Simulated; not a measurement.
Structure of molten carbon (C$_{150}$) (periodic cell): The frame is taken from the liquid, at a set temperature of 4500 K (mean kinetic temperature of the stretch 4541 K), run with the CHGNet potential and a short-range wall. The volume is set by the preparation, not predicted. It is a model cell: composition and starting density were chosen by hand, and all elements were melted together. Levels lie close to the Fermi energy in this frame, and no moments were tried. The stretch lasted under a few ps.

```
C
1.0
   10.76168     0.00000     0.00000
    0.00000    10.76168     0.00000
    0.00000     0.00000    10.76168
C
150
Direct
  0.73752   0.84662   0.85417
  0.58374   0.52559   0.66063
  0.25277   0.35475   0.51423
  0.77249   0.75575   0.04156
  0.47961   0.76401   0.73099
  0.86393   0.55920   0.78311
  0.17332   0.13580   0.27468
  0.37274   0.96362   0.14393
  0.23150   0.92397   0.56954
  0.84522   0.57796   0.92370
  0.18588   0.55909   0.19040
  0.41777   0.09475   0.90521
  0.68828   0.90706   0.73241
  0.31576   0.69641   0.55871
  0.28554   0.82952   0.79223
  0.31360   0.09373   0.97703
  0.49122   0.79160   0.29189
  0.35723   0.61033   0.64459
  0.39830   0.57271   0.25587
  0.59350   0.80723   0.22471
  0.98087   0.06600   0.37835
  0.84457   0.23802   0.02939
  0.61614   0.88280   0.91874
  0.88648   0.01852   0.16481
  0.55394   0.87251   0.68349
  0.23245   0.40155   0.17915
  0.27381   0.64458   0.21932
  0.92414   0.91665   0.67939
  0.31981   0.28920   0.42442
  0.68981   0.49332   0.75318
  0.33067   0.92023   0.39314
  0.94146   0.23247   0.80142
  0.72461   0.34011   0.97943
  0.48918   0.43822   0.95515
  0.26010   0.62521   0.92994
  0.20094   0.73699   0.97898
  0.81769   0.41519   0.20207
  0.66253   0.12664   0.74462
  0.22562   0.78751   0.08228
  0.97674   0.74919   0.49837
  0.94079   0.53940   0.29445
  0.04168   0.18181   0.74792
  0.91630   0.82466   0.41945
  0.62460   0.38391   0.33904
  0.16850   0.83474   0.81022
  0.13403   0.66729   0.37904
  0.14372   0.50730   0.64299
  0.38476   0.06615   0.44502
  0.54081   0.13929   0.72909
  0.12309   0.77455   0.31083
  0.92272   0.62271   0.49798
  0.56011   0.25921   0.49504
  0.22149   0.40418   0.39795
  0.18228   0.00636   0.24013
  0.34870   0.39842   0.12393
  0.41777   0.37699   0.65079
  0.29438   0.43440   0.79829
  0.16509   0.80066   0.56529
  0.19358   0.66521   0.48794
  0.94085   0.54919   0.02593
  0.49585   0.61179   0.68185
  0.07474   0.13651   0.97622
  0.99960   0.08413   0.51773
  0.19817   0.20976   0.56571
  0.55648   0.85348   0.43765
  0.45501   0.43827   0.20157
  0.78615   0.31828   0.48481
  0.51009   0.56386   0.89458
  0.53953   0.79876   0.09601
  0.67139   0.50440   0.06488
  0.98286   0.39396   0.05784
  0.15965   0.24317   0.31233
  0.97983   0.22021   0.92732
  0.11988   0.03376   0.37284
  0.35978   0.45143   0.58322
  0.89059   0.00802   0.59058
  0.81106   0.07818   0.63048
  0.49607   0.36959   0.32112
  0.92004   0.59577   0.14781
  0.28316   0.14669   0.49425
  0.84418   0.85093   0.99840
  0.50372   0.95102   0.93687
  0.48027   0.06615   0.52164
  0.65830   0.80498   0.00897
  0.70452   0.02205   0.68750
  0.67472   0.70039   0.52437
  0.10960   0.45700   0.98302
  0.70352   0.91143   0.35938
  0.93711   0.91022   0.11600
  0.41339   0.62675   0.89920
  0.67289   0.30272   0.45757
  0.06492   0.13006   0.62330
  0.75615   0.14754   0.00303
  0.39189   0.74583   0.81129
  0.96123   0.82106   0.20622
  0.59439   0.48859   0.15959
  0.21278   0.78478   0.20308
  0.46138   0.88254   0.07282
  0.35385   0.41664   0.00652
  0.04590   0.52829   0.56671
  0.08592   0.96465   0.85008
  0.95488   0.93772   0.82668
  0.48316   0.65737   0.30121
  0.11334   0.72535   0.66115
  0.61612   0.11989   0.04655
  0.28027   0.53280   0.69790
  0.51887   0.15605   0.98858
  0.09465   0.55648   0.27765
  0.87377   0.85466   0.31839
  0.57217   0.32714   0.94180
  0.22074   0.12914   0.14023
  0.24989   0.46872   0.92027
  0.68151   0.78113   0.38810
  0.86142   0.33704   0.10162
  0.14050   0.18192   0.05478
  0.10872   0.08376   0.81180
  0.31348   0.05337   0.09415
  0.06973   0.33151   0.98733
  0.71359   0.55992   0.95022
  0.54668   0.66239   0.49966
  0.67971   0.00187   0.12384
  0.78472   0.02272   0.07013
  0.67632   0.40706   0.23402
  0.68035   0.35689   0.85461
  0.53102   0.15379   0.59258
  0.96267   0.77122   0.65658
  0.94727   0.42305   0.53946
  0.63456   0.56898   0.85325
  0.80916   0.21718   0.61284
  0.54075   0.91364   0.55687
  0.45460   0.31889   0.43491
  0.65056   0.95550   0.26021
  0.42645   0.69734   0.45590
  0.95122   0.39347   0.68388
  0.73349   0.21481   0.84274
  0.43520   0.19133   0.79750
  0.84001   0.89072   0.88631
  0.21611   0.99980   0.44076
  0.88340   0.43322   0.32299
  0.88082   0.27254   0.69923
  0.83034   0.63792   0.55996
  0.90463   0.07181   0.26627
  0.27491   0.90458   0.24196
  0.84849   0.71176   0.17070
  0.37330   0.30173   0.77260
  0.41012   0.83385   0.40360
  0.03186   0.48180   0.72205
  0.15602   0.36661   0.27622
  0.86167   0.38336   0.43005
  0.88730   0.65482   0.68839
```

Computed with PBE, scalar-relativistic without spin-orbit coupling (plane waves to 420 eV, PAW). Sampling: one k-point at (1/4, 1/4, 1/4); Fermi-Dirac width 0.1 eV; no spin polarisation. One k-point is coarse where levels lie close to the Fermi energy, as here: forces can move by some tenths of an eV/Å on a denser mesh.

Problem. What static pressure (without the ions' kinetic part) does the frame have on this sampling and cutoff?

Solution. 11.63 GPa

Problem. Give the forces on the atoms.

Solution. 
```csv
atom,Fx,Fy,Fz
C1,-11.02,2.99,-12.16
C2,1.23,-3.35,1.09
C3,-2.70,1.24,3.93
C4,1.78,0.19,3.94
C5,6.33,-0.55,-4.40
C6,-1.21,3.04,0.33
C7,2.81,-3.22,-2.69
C8,2.93,-8.63,2.89
C9,-2.25,-0.47,-2.59
C10,2.05,-2.15,-0.71
C11,0.47,-4.19,-0.87
C12,3.58,1.42,0.53
C13,-4.14,-5.32,0.37
C14,-0.11,-2.20,-5.75
C15,3.90,-1.59,2.38
C16,-0.57,0.94,-2.45
C17,-3.90,-3.64,1.58
C18,5.30,-0.02,-1.52
C19,-1.95,2.54,-2.07
C20,0.37,3.66,-2.23
C21,3.24,0.49,0.59
C22,0.88,-0.36,-3.02
C23,1.45,0.48,-0.73
C24,0.59,-1.12,-6.59
C25,1.72,-1.37,-0.02
C26,-2.82,5.63,-0.28
C27,4.81,-1.64,-0.60
C28,2.24,-4.10,2.14
C29,3.62,-0.70,0.75
C30,-1.87,1.07,0.28
C31,-6.64,9.73,-2.41
C32,1.72,-3.23,3.11
C33,-2.54,3.69,1.17
C34,-1.76,-1.43,0.22
C35,4.49,-3.07,0.16
C36,1.24,-3.34,-2.43
C37,-4.96,-2.98,1.42
C38,-0.72,2.98,6.20
C39,-2.39,-0.21,-4.99
C40,-3.19,2.00,2.27
C41,6.73,3.93,-3.31
C42,4.09,-6.97,-2.60
C43,2.01,-1.37,5.06
C44,-0.64,-3.72,4.64
C45,-2.05,2.11,0.98
C46,-0.47,-2.19,-3.03
C47,0.68,1.30,4.93
C48,-1.76,-1.20,-1.13
C49,-3.56,3.45,-2.39
C50,-2.55,1.15,-3.42
C51,10.42,-1.53,-6.98
C52,-2.63,-1.42,4.04
C53,0.63,-1.55,-1.33
C54,-3.08,-0.91,1.18
C55,0.49,-1.50,2.87
C56,4.80,-5.05,6.05
C57,-0.11,-2.10,0.57
C58,2.53,-0.77,0.04
C59,1.87,3.78,2.45
C60,0.16,-2.29,0.21
C61,-1.48,3.89,-1.88
C62,-7.24,-4.05,-9.18
C63,-4.89,-1.48,1.56
C64,-1.44,-0.03,1.15
C65,-0.27,1.83,4.58
C66,0.15,2.49,3.30
C67,-3.52,-10.48,8.25
C68,3.11,-7.53,1.26
C69,8.02,-5.05,2.01
C70,1.18,1.13,-4.02
C71,-3.60,2.68,1.50
C72,-1.52,6.69,0.92
C73,-2.72,3.29,3.43
C74,-3.81,-1.96,-6.40
C75,-5.54,1.72,-3.35
C76,10.27,-5.08,-3.32
C77,-8.54,5.20,1.04
C78,1.10,1.67,1.21
C79,-3.00,0.67,1.96
C80,0.89,0.49,-2.62
C81,6.71,1.22,9.66
C82,-0.34,-2.53,1.01
C83,1.33,-4.71,0.98
C84,-6.79,-2.86,4.96
C85,5.45,3.81,-1.40
C86,1.44,0.02,-4.83
C87,2.65,-1.14,-1.56
C88,4.20,-1.28,1.84
C89,0.40,-2.52,-2.97
C90,-11.32,9.92,-1.19
C91,-6.73,2.90,-5.69
C92,3.80,3.85,-4.95
C93,-2.93,-2.01,-0.88
C94,-3.65,1.86,3.51
C95,-3.87,-2.18,2.79
C96,-1.06,-3.46,1.53
C97,2.73,-0.90,6.61
C98,-5.63,8.65,-3.90
C99,2.57,1.88,-5.53
C100,-3.93,-2.01,-2.68
C101,-1.06,-3.31,-1.23
C102,-3.75,-1.14,-3.07
C103,-1.41,-0.54,2.02
C104,-1.56,4.94,2.52
C105,4.35,-2.42,2.71
C106,-6.99,-7.62,1.91
C107,-0.91,3.80,-2.17
C108,-3.33,1.46,4.44
C109,0.57,0.04,-3.76
C110,-0.01,0.71,0.12
C111,-2.16,-1.20,2.34
C112,-0.19,2.73,2.27
C113,-2.03,0.93,4.45
C114,4.72,4.62,3.47
C115,5.25,3.95,4.89
C116,0.80,1.37,1.53
C117,-1.12,4.58,-2.57
C118,-2.97,-1.67,0.30
C119,2.33,0.82,3.57
C120,2.79,-0.89,2.21
C121,-6.48,2.39,3.95
C122,3.95,3.25,-0.60
C123,4.21,3.24,-3.70
C124,1.66,-4.16,-1.77
C125,-0.20,2.64,-1.63
C126,3.00,0.62,-1.42
C127,1.77,-0.09,2.38
C128,1.30,1.00,-0.31
C129,1.30,1.60,-1.59
C130,0.16,1.20,-1.57
C131,-0.95,-2.42,-4.18
C132,-1.56,-0.34,-7.41
C133,-2.40,1.84,2.25
C134,-5.35,-2.87,-8.80
C135,-1.88,-3.02,-1.81
C136,-0.12,-2.36,0.40
C137,10.95,4.41,-1.89
C138,2.05,-4.27,8.61
C139,-1.54,0.07,-5.96
C140,-1.10,6.31,-0.27
C141,-12.36,0.67,7.93
C142,2.10,3.15,8.93
C143,3.35,4.22,0.74
C144,1.44,-0.33,-2.80
C145,-0.08,4.87,-3.78
C146,9.32,-7.23,-1.16
C147,3.47,0.65,0.85
C148,1.09,-2.10,1.99
C149,10.51,4.98,3.01
C150,-2.70,0.00,-0.71
```
(forces in eV/Å)
